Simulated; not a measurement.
Starting structure for the (110) surface of bcc W, one row in 3 of the top plane missing (bottom of the slab: a bare face, its two planes held).

```xyz
17
Lattice="2.7577 0.0000 0.0000 -2.7577 7.7999 0.0000 0.0000 0.0000 27.5000" Properties=species:S:1:pos:R:3 pbc="T T T"
W      0.9192     1.3000     8.1209
W      0.0000     3.8999     8.1209
W     -0.9192     6.4999     8.1209
W     -0.9192     2.6000    10.3726
W     -1.8385     5.1999    10.3726
W      0.0000     0.0000    10.3726
W      0.0000     3.8999    12.6242
W     -0.9192     6.4999    12.6242
W      0.9192     1.3000    12.6242
W     -1.8385     5.1999    14.8758
W      0.0000     0.0000    14.8758
W     -0.9192     2.6000    14.8758
W     -0.9192     6.4999    17.1274
W      0.9192     1.3000    17.1274
W      0.0000     3.8999    17.1274
W     -0.9192     2.6000    19.3791
W     -1.8385     5.1999    19.3791
```

Method: PBE (plane waves to 420 eV, PAW).

Slab: 17 atoms, 11.3 Å thick at the start with caps and adatoms (thin: gaps and levels are the slab's own); k 14x5x1, smearing 0.1 eV, dipole-corrected; 6 atoms held, the rest relaxed; held to the start's symmetry, so lower structures may exist; no spin, no spin-orbit, no U. Held atoms (counted from 1): 1, 2, 3, 4, 5, 6.

Q: Which atoms move most when this structure relaxes, how far, and what energy is gained?

A: the energy falls by 0.43 eV. It is one candidate, not shown to be the stable structure of the face. Moves over a fifth of the largest (Å, atoms counted from 1):

| atom | Δx | Δy | Δz |
|---|---|---|---|
| W16 | -0.01 | 0.08 | -0.18 |
| W17 | 0.01 | -0.08 | -0.18 |

Path of the relaxation:

```tsv
step	E − E_final (eV)	largest force component (eV/Å)
1	0.426	1.640
2	0.149	2.070
3	0.026	0.215
4	0.001	0.066
5	0.000	0.077
6	0.000	0.006
7	0.000	0.006
```
